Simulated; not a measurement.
## Molecular dynamics of SiC, 1880 K

System: SiC (zinc blende; 3C polytype), cell Si32C32, started from the crystal [in the run: it stayed crystalline; mean temperature 1782 K (target 1880 K); density 3.06 g/cm³, volume +5 % from the start crystal's; mean pressure -0.8 GPa against a target of 0].

The numbers are results of PBE (plane waves, PAW), not measurements.

```json
{
 "number_of_atoms": "64",
 "time_step": "1.0 fs; target pressure 0 GPa",
 "sampled_time": "2.4 ps (NVE); in preparation the cell's shape was held",
 "plane_wave_cutoff": "420 eV",
 "k-points": "Γ only",
 "Fermi-Dirac width": "0.162 eV",
 "spin": "not polarised; no spin-orbit coupling"
}
```

```json
{
  "mean_temperature": "1782 ± 1 K",
  "mean_pressure": "-0.79 ± 0.08 GPa",
  "volume_per_atom": "10.9 Å³",
  "density": "3.06 g/cm³",
  "first peak of g(C-C)": "3.13 Å, height 6.1",
  "first peak of g(C-Si)": "1.90 Å, height 7.2",
  "first minimum of g(C-Si)": "near 2.7 Å (within a stretch where g is nil)",
  "first peak of g(Si-Si)": "3.13 Å, height 6.0",
  "coordination of C (bonds up to C-Si 2.74 Å)": "4.00 (4-fold 100 %)",
  "coordination of Si (bonds up to C-Si 2.74 Å)": "4.00 (4-fold 100 %)",
  "Si-C-Si angle": "mean 109°, spread 6°, most frequent near 110°",
  "C-Si-C angle": "mean 109°, spread 6°, most frequent near 110°",
  "state": "no diffusion is seen within 2.4 ps, and the crystal keeps its order",
  "mean vibrational (phonon) frequency": "16.4 THz",
  "list of vibrational (phonon) peaks (above a quarter of the tallest; of peaks within two resolution widths the taller alone)": "7.8, 11.0, 13.3, 16.9, 20.1, 23.4 THz (resolution 0.8 THz)",
  "Kohn-Sham gap at the supercell's Γ point, along the run": "mean 0.66 eV, spread 0.13, from 0.30 to 1.00 eV"
}
```

Preparation at the same level, by Langevin dynamics: warm 0.04 ps, from 3760 K down to 1880 K; settle 0.61 ps at 1880 K, volume free; hold 0.10 ps at 1880 K. The cell wasn't fully relaxed to the target pressure: the run's mean is -0.8 GPa. A crystal that survives a few picoseconds in a small periodic cell needn't be the stable phase at this temperature. On the run's last frame a denser k-mesh moved the forces by 0.099 eV/Å rms, the static pressure by -0.01 GPa and the free energy by -58 meV/atom, which is about how far such values are converged. Warnings of the run: stress scf threshold loose, symmetry auto disabled.

The run lasts picoseconds, in a cell of about a nanometre. Only a few phonon wave vectors fit such a cell, so the listed vibrational peaks needn't be those of the bulk crystal's density of states.
